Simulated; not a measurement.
The parent structure is CsPbBr3 in the cubic perovskite structure (space group Pm-3m, No. 221; a = 5.8721 Å). Axes: x, y, z lie along the cube axes.

Computed with PBEsol, scalar-relativistic without spin-orbit coupling.

One thing is altered: uniaxial strain ε_zz = −1.20 %, all other strain components held at zero; the atoms relax in the strained cell.

**Question.** Predict the stress tensor and what it implies for the stiffness.

**Answer.** Stress of the strained cell less that of the base (GPa, compression positive):
```
   0.08    0.00    0.00
   0.00    0.08    0.00
   0.00    0.00    0.67
```

Then −Δσ_ii/ε with ε = -0.0120 gives relaxed-ion elastic constants: C33 ≈ 56 GPa.

Whether these cells are dynamically stable was not tested. Many cubic perovskites are stable only at high temperature; tilts and polar distortions were not tested. This is not the structure that CsPbBr3 has at room temperature and ambient pressure.
